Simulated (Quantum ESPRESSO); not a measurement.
Density of states of MgAl2S4 (Fd-3m, 14 atoms in the cell).

```
Mg(AlS2)2
1.0
   -5.08836     0.00000     5.08836
    0.00000     5.08836     5.08836
   -5.08836     5.08836     0.00000
Mg Al S
2 4 8
Direct
  0.25000   0.25000   0.25000
  0.00000   0.00000   0.00000
  0.62500   0.12500   0.62500
  0.62500   0.62500   0.62500
  0.12500   0.62500   0.62500
  0.62500   0.62500   0.12500
  0.38695   0.83915   0.38695
  0.86305   0.86305   0.86305
  0.83915   0.38695   0.38695
  0.86305   0.86305   0.41085
  0.38695   0.38695   0.83915
  0.41085   0.86305   0.86305
  0.38695   0.38695   0.38695
  0.86305   0.41085   0.86305
```

Method of the run: PBEsol, GBRV 1.5 ultrasoft (PBESOL) pseudopotentials (plane waves; Quantum ESPRESSO).

SCF settings: ecutwfc = 40 Ry; ecutrho = 200 Ry; occupations = fixed; potentials = {Mg: mg_pbesol_v1.4.uspp.F.UPF, Al: al_pbesol_v1.uspp.F.UPF, S: s_pbesol_v1.4.uspp.F.UPF}; K_POINTS = automatic 3 3 3 0 0 0; nbnd = 48; conv_thr = 1e-08 Ry; mixing_beta = 0.4. Keys of the DOS step: nscf.calculation = nscf; nscf.verbosity = high; nscf.occupations = tetrahedra_lin; nscf.nbnd = 53; nscf.startingwfc = random; nscf.diago_thr_init = 1e-06; nscf.diagonalization = cg; nscf.K_POINTS = automatic 6 6 6 0 0 0; dos.x.fildos = dos.dat; dos.x.Emin = -15 eV; dos.x.Emax = 30 eV; dos.x.DeltaE = 0.1 eV.

The starting cell comes from a database of computed structures (which also holds hypothetical and non-ambient phases and stackings), without a prior relaxation at this level.

Total DOS (both spins), as means of the tabulated values in each energy bin; the zero is the program's Fermi level or highest filled level, and the curve is cut to this window:

```json
[
 {"E (eV)": "-7.80", "states/eV/cell": "0.00"},
 {"E (eV)": "-7.40", "states/eV/cell": "0.00"},
 {"E (eV)": "-7.00", "states/eV/cell": "0.00"},
 {"E (eV)": "-6.60", "states/eV/cell": "2.59"},
 {"E (eV)": "-6.20", "states/eV/cell": "8.72"},
 {"E (eV)": "-5.80", "states/eV/cell": "5.50"},
 {"E (eV)": "-5.40", "states/eV/cell": "6.87"},
 {"E (eV)": "-5.00", "states/eV/cell": "9.33"},
 {"E (eV)": "-4.60", "states/eV/cell": "5.24"},
 {"E (eV)": "-4.20", "states/eV/cell": "5.40"},
 {"E (eV)": "-3.80", "states/eV/cell": "9.74"},
 {"E (eV)": "-3.40", "states/eV/cell": "8.86"},
 {"E (eV)": "-3.00", "states/eV/cell": "4.10"},
 {"E (eV)": "-2.60", "states/eV/cell": "13.4"},
 {"E (eV)": "-2.20", "states/eV/cell": "11.9"},
 {"E (eV)": "-1.80", "states/eV/cell": "12.3"},
 {"E (eV)": "-1.40", "states/eV/cell": "16.5"},
 {"E (eV)": "-1.00", "states/eV/cell": "0.00"},
 {"E (eV)": "-0.60", "states/eV/cell": "0.00"},
 {"E (eV)": "-0.20", "states/eV/cell": "0.00"},
 {"E (eV)": "0.20", "states/eV/cell": "0.00"},
 {"E (eV)": "0.60", "states/eV/cell": "0.00"},
 {"E (eV)": "1.00", "states/eV/cell": "0.00"},
 {"E (eV)": "1.40", "states/eV/cell": "0.29"},
 {"E (eV)": "1.80", "states/eV/cell": "1.24"},
 {"E (eV)": "2.20", "states/eV/cell": "2.31"},
 {"E (eV)": "2.60", "states/eV/cell": "4.78"},
 {"E (eV)": "3.00", "states/eV/cell": "5.90"},
 {"E (eV)": "3.40", "states/eV/cell": "3.97"},
 {"E (eV)": "3.80", "states/eV/cell": "2.67"},
 {"E (eV)": "4.20", "states/eV/cell": "11.8"}
]
```

The gap on the 6 6 6 mesh of the DOS step is 2.41 eV.
